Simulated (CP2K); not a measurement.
# Convergence study of the k-point mesh for BN (P3m1, 4 atoms in the cell)

```xyz
4
Lattice="2.4915 0.0000 0.0000 -1.2457 2.1577 0.0000 0.0000 0.0000 6.6267" Properties=species:S:1:pos:R:3 pbc="T T T"
B      0.0000     1.4385     1.7067
B      1.2457     0.7192     4.9700
N      1.2457     0.7192     1.6567
N      0.0000     1.4385     4.9700
```

Level of theory: PBE, GPW, DZVP-MOLOPT-SR-GTH basis, GTH-PBE potentials (GTH_POTENTIALS) in CP2K.

Base settings: CUTOFF = 400 Ry; REL_CUTOFF = 50 Ry; SMEAR/METHOD = FERMI_DIRAC; ELECTRONIC_TEMPERATURE = 116.05 K; KPOINTS/SCHEME = MONKHORST-PACK 5 5 2; GAMMA_CENTERED = T; XC_FUNCTIONAL = PBE; B/BASIS_SET = DZVP-MOLOPT-SR-GTH-q3; B/POTENTIAL = GTH-PBE-q3; N/BASIS_SET = DZVP-MOLOPT-SR-GTH-q5.

Moved along: GAMMA_CENTERED.

The second cell is the first with its lattice scaled by 0.98.

Only quantities that move along the ladder and can be compared are tabulated.

The starting cell has typed, rounded lattice constants, without a prior relaxation at this level. Its lattice was rescaled by up to half a per cent. One atom was moved a little off its site on purpose. Values carry the incompleteness of an atom-centred basis. In the base run, with a pressure of about 8 GPa the cell is away from its equilibrium volume at this level. A gap is left out here, as mesh or smearing make it unsure.

```csv
KPOINTS/SCHEME,free energy less the last step's (meV/atom),energy of the compressed cell less the first (meV/atom),pressure (GPa),largest difference of a force vector from the last step's (eV/Å)
MONKHORST-PACK 3 3 1,72.80,55.45,8.53,0.041
MONKHORST-PACK 4 4 2,9.24,53.05,7.87,0.012
MONKHORST-PACK 5 5 2,3.68,53.47,7.99,0.001
MONKHORST-PACK 6 6 2,0.36,53.27,7.94,0.001
MONKHORST-PACK 7 7 3,0.15,53.28,7.94,0.000
MONKHORST-PACK 8 8 3,0.03,53.28,7.94,0.000
MONKHORST-PACK 9 9 3,0.01,53.28,7.94,0.000
MONKHORST-PACK 10 10 3,0.01,53.28,7.94,0.000
MONKHORST-PACK 11 11 4,0.00,53.27,7.94,0.000
MONKHORST-PACK 12 12 4,0.00,53.27,7.94,0.000
MONKHORST-PACK 13 13 5,0.00,53.27,7.94,0.000
MONKHORST-PACK 14 14 5,0.00,53.27,7.94,0.000
MONKHORST-PACK 16 16 6,0.00,53.27,7.94,0.000
MONKHORST-PACK 18 18 6,0.00,53.27,7.94,0.000
```

Coarsest KPOINTS/SCHEME that holds the forces within 0.01 eV/Å of the last step, with all finer ones: MONKHORST-PACK 5 5 2; the step before is off by 0.012 eV/Å.

Coarsest KPOINTS/SCHEME that holds the free energy within 5 meV/atom of the last step, with all finer ones: MONKHORST-PACK 5 5 2; the step before is off by 9.2 meV/atom.

Coarsest KPOINTS/SCHEME that holds the pressure within 0.1 GPa of the last step, with all finer ones: MONKHORST-PACK 4 4 2; the step before is off by 0.59 GPa.

The energy difference between the two cells stays within 1 meV/atom of the last step's from MONKHORST-PACK 4 4 2 on, the total only from MONKHORST-PACK 6 6 2 on: much of the error is common to both cells and cancels.
